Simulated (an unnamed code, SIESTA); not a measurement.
# TiTe₂ (P1, 3 atoms in the cell) computed with different codes at matched settings

Self-consistent single point.

```xyz
3
Lattice="3.8242 0.0000 0.0000 -1.9121 3.3119 0.0000 0.0000 0.0000 6.7183" Properties=species:S:1:pos:R:3 pbc="T T T"
Ti    -0.0173     0.0028    -0.0011
Te     1.9251     1.0955     5.0386
Te     0.0044     2.2135     1.6808
```

Shared settings, as the unnamed code writes them: kpoints.mp_grid.grid = 6 6 3; magnetization.spin_orbit = true; scf.occupations.method = gaussian; scf.occupations.width = 0.136 eV. Potentials and cutoffs stand in the table.

```csv
code,model,pressure (GPa),largest force (eV/Å),cutoff
SIESTA,"GGA PBE with spin-orbit coupling, numerical atomic orbitals TZP, PseudoDojo PBE fully relativistic norm-conserving potentials (rewritten from UPF to PSML)",–,0.279,grid 350 Ry
unnamed code,"PBE with spin-orbit coupling, default PAW files",0.11,0.186,420 eV
```

Size of the force on each atom (eV/Å): Sizes of forces hide their directions.

```tsv
code	Ti1	Te2	Te3
SIESTA	0.128	0.279	0.244
unnamed code	0.134	0.186	0.148
```

A dash marks a value that a program does not give, or that is left out as unsure.

The spread over the programs that give each value: largest force within 0.093 eV/Å.

SIESTA uses small atom-centred bases, whose incompleteness enters pressures, forces and empty levels differently from a plane-wave cutoff.

The starting cell comes from a database of computed structures (which also holds hypothetical and non-ambient phases and stackings), without a prior relaxation at this level. Its atoms were displaced at random from the sites of space group no. 164.

Keys are those of the unnamed code.
